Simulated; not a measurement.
Unnamed-code run on In₂Ni₃Se₂ (R3m, 7 atoms in the cell): self-consistent single point.

Method of the run: LDA (PW92), default PAW files made with PBE (plane waves; the unnamed code).

```
CELL_PARAMETERS angstrom
      2.72363     1.57249     4.74104
     -2.72363     1.57249     4.74104
      0.00000    -3.14498     4.74104
ATOMIC_POSITIONS crystal
  In 0.00351 0.00351 0.00351
  In 0.50000 0.50000 0.50000
  Ni 0.00000 0.00000 0.50000
  Ni 0.50000 0.00000 0.00000
  Ni 0.00000 0.50000 0.00000
  Se 0.28279 0.28279 0.28279
  Se 0.71721 0.71721 0.71721
```

Reference input (self-consistent single point, DFT, LDA (PW92), plane waves, default PAW files made with PBE): basis.ecutwfc = 420 eV; kpoints.mp_grid.grid = 6 6 6; hamiltonian.xc = lda; hamiltonian.pseudopotentials = {kind: paw} (the program's default PAW files); scf.occupations.method = fermi_dirac; scf.occupations.width = 0.1 eV. This run's input differs from it in these lines:

Unnamed-code input:
```diff
@@ -16,3 +16,3 @@
 kpoints:
-  mp_grid: { grid: [6, 6, 6] }
+  mp_grid: { grid: [5, 5, 5] }
 hamiltonian:
@@ -21,3 +21,3 @@
 scf:
-  occupations: { method: fermi_dirac, width: 0.1 }
+  occupations: { method: tetrahedron }
 output:
```

Output (repeated stretches shortened):

```
SCF iter   1: F=—  HF=-39003.352300 eV  |F-HF|=—  |Δ(HF+E_count)|=         —  Δρ=1.61e-2  dr2=1.63e-1  ethr=1.77e-3  ⟨swp⟩=6.0  Hψ=4804  notcnv=0  defer=3
all-band conjugate gradients solve this SCF's bands
preconditioner: auto → Kerker (q_TF=auto, 2.690 Å⁻¹)
SCF iter   2: F=—  HF=-39003.356888 eV  |F-HF|=—  |Δ(HF+E_count)|=   4.59e-3  Δρ=1.82e-2  dr2=3.20e-1  ethr=1.45e-4  ⟨swp⟩=3.0  Hψ=2760  notcnv=0  defer=99
SCF iter   3: F=—  HF=-39003.323125 eV  |F-HF|=—  |Δ(HF+E_count)|=   3.38e-2  Δρ=4.76e-3  dr2=1.62e-2  ethr=1.45e-4  ⟨swp⟩=2.9  Hψ=1705  notcnv=0  defer=99
   [... lines left out ...]
SCF iter   9: F=—  HF=-39003.319609 eV  |F-HF|=—  |Δ(HF+E_count)|=   3.78e-6  Δρ=9.34e-6  dr2=1.08e-7  ethr=8.93e-11  ⟨swp⟩=7.1  Hψ=5726  notcnv=0
SCF iter  10: F=-39003.319612 eV  HF=-39003.319612 eV  |F-HF|=9.12e-9  |Δ(HF+E_count)|=   2.31e-6  Δρ=2.30e-6  dr2=7.78e-9  ethr=8.93e-11  ⟨swp⟩=3.0  Hψ=4295  notcnv=0
the band table was not solved further: it holds the bands as the self-consistency loop left them (on a frozen-density pass, as that pass's own solve left …
SCF 1 converged in 10 iterations: F = -39003.319612 eV  dr2 = 7.78e-9
Stability not checked (fill_not_monotonic)
Free energy (F): -39003.319612 eV
Internal energy: -39003.318688 eV  (E = F + TS)
E sigma→0 (E₀):  -39003.319612 eV
Entropy (-TS):   -0.000923 eV (-0.132 meV/atom)
Fermi energy:    12.727757 eV
--- Forces (eV/Å), atoms counted from 1 ---
  atom   1  In     0.00000000     0.00000001    -0.15439250
  atom   2  In     0.00000000    -0.00000000     0.01347083
  atom   3  Ni     0.00000000    -0.01483460     0.03536179
  atom   4  Ni     0.01284714     0.00741730     0.03536179
   [... lines left out ...]
  atom   7  Se     0.00000000    -0.00000004     0.57228255
--- Stress (GPa, compression-positive) ---
       -7.009652       0.000000       0.000000
        0.000000      -7.009652       0.000000
        0.000000       0.000000      -7.297925
  P = ⅓ Tr σ = -7.1057 GPa (-71.057 kbar)
  The stress holds the Pulay correction. Without it, at fixed plane waves, as pw.x and ABINIT print it: P = -7.1607 GPa
```

The run converged in 10 iterations. Against the reference run the free energy goes up by 9.1 meV/atom, the pressure moves little (-7.01 to -7.11 GPa) and the largest force goes from 0.435 to 0.572 eV/Å. The rise in free energy comes from the reference's smearing: extrapolated to zero smearing, the energies nearly agree (-39003.319 eV in the reference, -39003.320 eV here). In a metal such as this one, forces and stress under the tetrahedron method need not agree with the energy, so the larger force is not to be trusted over the reference's; a smearing scheme is the better choice for forces.

The starting cell comes from a database of computed structures (which also holds hypothetical and non-ambient phases and stackings), without a prior relaxation at this level. Its lattice was rescaled by up to half a per cent. One atom was moved a little off its site on purpose. Spin polarisation is off, so a magnetic state, if there is one, cannot be reached. With a pressure of about -7 GPa the cell is away from its equilibrium volume at this level. The unnamed code's pressure includes its estimate of the finite-basis (Pulay) stress.
